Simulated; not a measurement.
# GaP: alloy series

The parent structure is GaP in the zinc blende structure (space group F-43m, No. 216; a = 5.506 Å).

The other end (x = 1) is AsP in the zinc blende structure (space group F-43m, No. 216; a hypothetical phase, not in the database extracts checked): 25.11 Å³/atom, gap zero; this end may not be an ambient phase.

As replaces a fraction x of Ga; each row is one arrangement (x, atoms in the cell, starting space group or random), fully relaxed.

Calculations: PBE, without spin-orbit coupling, earlier PAW set.

Candidates:
(a) x(As) = 0.75, 8 atoms, P-4m2
(b) x(As) = 0.333, 6 atoms, P3m1
(c) x(As) = 0.5, 4 atoms, R3m
(d) x(As) = 0.25, 8 atoms, Pmm2

For the base:

The volume per atom comes out as 20.87 Å³.

Question: Order them by volume per atom, highest first.

Answer: (a) x(As) = 0.75, 8 atoms, P-4m2 (22.64 Å³), (d) x(As) = 0.25, 8 atoms, Pmm2 (22.08 Å³), (c) x(As) = 0.5, 4 atoms, R3m (21.69 Å³), (b) x(As) = 0.333, 6 atoms, P3m1 (21.62 Å³)

These are small ordered cells, not random alloys; other orderings at the same x differ. Whether these cells are dynamically stable was not tested. The final runs are not spin-polarised. Under x(As) = 0.75, 8 atoms, P-4m2, x(As) = 0.333, 6 atoms, P3m1 and x(As) = 0.5, 4 atoms, R3m the cell changed shape so far that it is another structure. A zero or small gap of Ga3AsP4 can be the functional's error rather than a property of the material.
